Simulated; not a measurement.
# Effect of uniaxial strain ε_yy = −1.57 % on NbN

Take NbN in the rock salt structure (space group Fm-3m, No. 225; a = 4.412 Å; relaxed with 0.1 eV smearing) as the base. Axes: x, y, z lie along the cube axes.

The change: the cell is compressed by 1.57 % along y with no lateral relaxation, atoms relaxed at fixed cell.

Level of theory: r2SCAN/PAW, without spin-orbit coupling, earlier PAW set. k-mesh 23×23×23 (Γ-centred); smearing 0.1 eV (Fermi–Dirac).

| quantity | base | changed | shift |
|---|---|---|---|
| volume per atom | 10.74 Å³ | 10.57 Å³ | -0.17 Å³ |
| space group | Fm-3m (No. 225) | I4/mmm (No. 139) | – |
| shortest interatomic distance | 220.6 pm | 217.1 pm | -3.5 pm |
| energy relative to the base (free energy F) | 0 meV/atom | +6.0 meV/atom | +6.0 meV/atom |
| band gap | zero | zero | – |
| stress (xx, yy, zz, yz, xz, xy; compression positive) | – | (2.3, 11.8, 2.3, 0.0, 0.0, 0.0) GPa | – |

Final structure:

```
NbN
1.0
    0.00000     2.17146     2.20610
    2.20610     0.00000     2.20610
    2.20610     2.17146     0.00000
N Nb
1 1
Direct
  0.00000   0.00000   0.00000
  0.50000   0.50000   0.50000
```

Whether these cells are dynamically stable was not tested. The final runs are not spin-polarised.
